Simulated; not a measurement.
**Evanescent states of LiBr (Fm-3m, rock salt, 2 atoms a cell, 20.2 Å³ an atom) along the normal of (110)**

These are r2SCAN (plane waves, PAW) values and carry that method's errors.

The gap is the functional's own, uncorrected, and κ follows it; spin-orbit coupling is left out. Mid-gap means the computed energy nearest the middle.

Energies count from the valence-band top; κ is the least over a 8×6 mesh across the current.

```csv
E (eV),κ (1/Å),where
0.14,0.114,Γ
0.41,0.189,Γ
0.68,0.235,Γ
0.94,0.268,Γ
1.22,0.292,Γ
1.49,(withheld),Γ
1.75,(withheld),Γ
2.02,(withheld),Γ
2.29,(withheld),Γ
2.56,(withheld),Γ
2.83,(withheld),off Γ
3.10,(withheld),off Γ
3.38,(withheld),off Γ
3.65,(withheld),off Γ
3.92,(withheld),off Γ
4.18,(withheld),Γ
4.46,(withheld),Γ
4.72,0.288,Γ
5.00,0.264,Γ
5.26,0.233,Γ
5.54,0.189,Γ
5.80,0.121,Γ
```

Question: Fill in the missing entries.

Answer: 
- 1.49, κ (1/Å): 0.311
- 1.75, κ (1/Å): 0.325
- 2.02, κ (1/Å): 0.336
- 2.29, κ (1/Å): 0.343
- 2.56, κ (1/Å): 0.348
- 2.83, κ (1/Å): 0.349
- 3.10, κ (1/Å): 0.347
- 3.38, κ (1/Å): 0.344
- 3.65, κ (1/Å): 0.339
- 3.92, κ (1/Å): 0.331
- 4.18, κ (1/Å): 0.321
- 4.46, κ (1/Å): 0.306
